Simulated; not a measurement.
```xyz
2
Lattice="13.5000 0.0000 0.0000 0.0000 11.0000 0.0000 0.0000 0.0000 2.5473" Properties=species:S:1:pos:R:3 pbc="T T T"
Pd     5.5939     5.5000     0.0000
Pd     7.9061     5.5000     1.2737
```

These are PBE (plane waves to 420 eV, PAW) values and carry that method's errors. Mesh 1×1×112. Collinear spin, started with parallel moments, and moments remain. Isolated but for its images some 11 Å away. A model structure. Symmetry and one short period hold its shape; lower forms weren't sought. Pairing along the axis, which can open a gap, is among the distortions not tried. Fermi–Dirac width 0.02 eV. Another spin order (moments antiparallel) lies lower.

Question: Say what this body is, and give its properties.

Answer: Free triangular strip chain of Pd atoms. A hypothetical model.
* **net spin moment**: 0.79 μB a period
* **energy with the moments antiparallel, same geometry**: -2 meV a period, net moment 0.00 μB
* **PBE gap**: none (under 0.01 eV)
